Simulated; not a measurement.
The parent structure is ZnS in the zinc blende structure (space group F-43m, No. 216; a = 5.443 Å). Axes: x, y, z lie along the cube axes.

Now apply this change: biaxial strain −2.50 %, plane normal [001], relaxed out of plane (Cartesian); in-plane vectors clamped, the third vector and the atoms free.

Levels (PAW): PBE (420 eV, scalar-relativistic without spin-orbit coupling); PBE+SOC (420 eV, with spin-orbit coupling).

The geometry is relaxed with PBE.

```
Property                                  Value
-------------------------  --------------------
PBE band gap                            2.03 eV
PBE valence-band top at Γ  0.00, 0.00, -0.21 eV
PBE electron mass                0.17 mₑ (at Γ)
```

What does PBE+SOC give at this geometry for the hole mass, band gap, valence-band top at Γ and electron mass?

The hole mass is 0.68 mₑ out of plane, 0.30 mₑ in plane (at Γ); the band gap falls by 0.02 eV (2.03 eV → 2.01 eV); the valence-band top at Γ (three highest Kramers pairs, from the VBM) goes from 0.00, 0.00, -0.21 eV to 0.00, -0.03, -0.23 eV; the electron mass is still 0.17 mₑ (at Γ).

Single points use the geometry relaxed with PBE. Differences between runs with and without spin-orbit coupling are approximate. Masses are band curvatures over ±0.01 Å⁻¹ around the edge. Whether these cells are dynamically stable was not tested.
